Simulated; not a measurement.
System: antifluorite Rb₂S. Method: BLYP (plane waves, PAW).

Numerical settings: plane-wave cutoff 520 eV, 8×8×8 k mesh, Fermi–Dirac smearing 0.01 eV, scalar-relativistic PAW data made under PBE.

Pressure at four volumes; x = ln(V/42.350 Å³). One pressure is withheld.

```tsv
V (Å³/atom)	x	P (GPa)
39.809	-0.0619	?
40.656	-0.0408	0.627
42.350	0.0000	0.000
44.891	0.0583	-0.716
```

**Question.** Pass a parabola P(x) through the three rows shown, estimate the bulk modulus and its pressure derivative near zero pressure, and predict the withheld pressure.

**Answer.** Slopes between the rows: (0.000 − (0.627))/(0.0000 − (-0.0408)) = -15.37 and (-0.716 − (0.000))/(0.0583 − (0.0000)) = -12.28 GPa. Their difference over the span 0.0991 is c = 3.09/0.0991 = 31.2 GPa, so P(x) = 0.627 + (-15.37)(x − (-0.0408)) + 31.2 (x − (-0.0408))(x − (0.0000)). At the middle row B = −dP/dx = −[-15.37 + 31.2 × 0.0408] = 14.1 GPa, and B′ = dB/dP = 2c/B = 4.4. At x = -0.0619 the parabola gives 0.992 GPa; the run gives 0.996 GPa. The Birch–Murnaghan fit to the energies at all volumes has B0 = 14.0 GPa and B′ = 4.5.

Note: the cell is over a tenth larger than the published one: the level's own overestimate first of all, though another phase or state, or a fault of the published cell, is possible.
